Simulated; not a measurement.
Here is the system:

```
CELL_PARAMETERS angstrom
      0.00000     2.43704     2.35630
      2.43704     0.00000     2.35630
      2.43704     2.43704     0.00000
ATOMIC_POSITIONS crystal
  B  0.00000 0.00000 0.00000
  As 0.25000 0.25000 0.25000
```

All values below come from PBE with spin-orbit coupling, rigid bands (plane waves, PAW). Condition of this run: biaxial stress in (001) of -6.4 GPa (compression positive) (the target of the relaxation). Geometry: cell and atoms relaxed with PBEsol, then loaded as said.

### Question
Predict the hole conductivity mass (n e² τ/σ) at 300 K, by direction if it differs.

### Answer
0.27 (x), 0.27 (y), 0.29 (z) mₑ.

### Question
What conductivity effective mass do dilute electrons have at 300 K?

### Answer
0.23 (x), 0.23 (y), 1.07 (z) mₑ.

### Question
And the band gap?

### Answer
0.70 eV at this level; semilocal functionals usually fall short of the measured gap.

Rigid bands, one relaxation time for all states, no polarons. Geometry: cell and atoms relaxed with PBEsol.
